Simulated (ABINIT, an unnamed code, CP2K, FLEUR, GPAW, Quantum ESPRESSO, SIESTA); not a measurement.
Code comparison for GaSe (P6_3/mmc, 8 atoms in the cell)

Self-consistent single point.

```xyz
8
Lattice="3.7929 0.0000 0.0000 -1.8965 3.2848 0.0000 0.0000 0.0000 16.6148" Properties=species:S:1:pos:R:3 pbc="T T T"
Ga     0.0000     2.1899     2.9265
Ga     1.8965     1.0949    13.6883
Ga     1.8965     1.0949    11.2340
Ga     0.0000     2.1899     5.3809
Se     0.0000     2.1899    10.0708
Se     1.8965     1.0949     6.5441
Se     1.8965     1.0949     1.7633
Se     0.0000     2.1899    14.8515
```

All programs got the same cell, k-point mesh and kind of occupations (some realise fixed ones as a very narrow smearing) (in the unnamed code's words: kpoints.mp_grid.grid = 5 5 1; scf.occupations.method = fixed); potentials, basis and cutoffs are each program's usual ones.

```tsv
code	model	pressure (GPa)	largest force (eV/Å)	gap on the mesh (eV)	k-points	cutoff
CP2K	PBE, GPW, DZVP-MOLOPT-SR-GTH basis, GTH-PBE potentials (GTH_POTENTIALS)	1.77	0.184	0.941	13	grid 600 Ry
Quantum ESPRESSO	PBE, GBRV 1.5 ultrasoft (PBE) pseudopotentials	1.23	0.104	0.970	5	50 Ry
ABINIT	PBE, norm-conserving pseudopotentials (PseudoDojo nc-sr-05 PBE standard)	1.37	0.085	0.978	5	43 Ha
GPAW	PBE, GPAW PAW datasets PBE (gpaw-data 1.0.1)	1.80	0.182	0.994	5	550 eV
SIESTA	GGA PBE, numerical atomic orbitals DZP, PseudoDojo PBE standard norm-conserving potentials (rewritten from UPF to PSML)	3.36	0.659	0.959	13	grid 350 Ry
FLEUR	PBE, all-electron FLAPW (FLEUR), scalar-relativistic valence	–	0.115	0.983	5	Kmax 3.7 1/bohr
unnamed code	PBE, PAW files	1.27	0.087	0.981	5	420 eV
```

A dash marks a value that a program does not give, or that is left out as unsure.

Gaps are read on the mesh.

The spread over the programs that give each value: pressure within 2.13 GPa; largest force within 0.574 eV/Å; gap on the mesh within 0.053 eV.

The starting cell comes from a database of computed structures (which also holds hypothetical and non-ambient phases and stackings), without a prior relaxation at this level. Its lattice was rescaled by a random factor within 2.5 % of one.

Problem. Why do the programs differ, and what cannot be compared?

Solution. Differences of this kind can come from the potentials, where these differ, and from what each basis and cutoff leave unconverged. The valence holds different numbers of electrons (CP2K 76, Quantum ESPRESSO 100, ABINIT 116, GPAW 36, SIESTA 116, FLEUR 116, the unnamed code 116). The zero of total energies and Fermi levels follows the potentials and each program's conventions, so they are not compared here. CP2K and SIESTA use small atom-centred bases, whose incompleteness enters pressures, forces and empty levels differently from a plane-wave cutoff. FLEUR treats all electrons, but the usual bases taken here (sphere radii, linearisation, local orbitals, empty states) were not tested for convergence, so the values are no reference for the others. The unnamed code's pressure is given at a fixed set of plane waves, as the other plane-wave codes print theirs. The programs reduce the same mesh by symmetry to different extents, which changes the work and not the result.

Keys are those of the unnamed code.
